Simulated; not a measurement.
**Surface energy of the Au(100) slab, the mean of its two faces: levels of theory**

This concerns the surface energy of the Au(100) slab, the mean of its two faces. Reaction: 9 Au (fcc) → cell A.

A: a slab of Au (fcc, Fm-3m) cut along (100), 9 atoms, square cell of 2.94 Å (8.6 Å²), symmetry P4/mmm, 16.6 Å thick under 16 Å of vacuum, in-plane vectors held at the crystal's; planes from bottom to top: Au × 9; all atoms within 0.5 Å of the crystal's sites, so no reconstruction; spin state with PBE: run without spin.

Method: PAW, neutral cells at 0 K with nuclei at rest, on structures from PBE. The program runs with its PAW set soft_1. Other levels take these structures. The lattices are those relaxed with PBE, so at other levels the solids can be strained, which adds to the spread. A dispersion term (D3(BJ), or D4 for r2SCAN) was computed beside these levels and is taken off wherever the name lacks it. The runs are scalar-relativistic, without spin-orbit coupling.

```tsv
Method	value (J/m²)
PBE	0.89
PBE+D3(BJ)	(withheld)
LDA	1.40
PBEsol	1.22
RPBE	0.65
r2SCAN+D4	1.32
```

Question: What belongs in the gaps?

Answer: 
- PBE+D3(BJ), value (J/m²): 1.53

The levels span 0.88 J/m², from RPBE (0.65) to PBE+D3(BJ) (1.53).

Rough cost of one single point on cell A, against PBEsol's on the same shared machine and with each level's own mesh and cutoff: r2SCAN about 3 times.
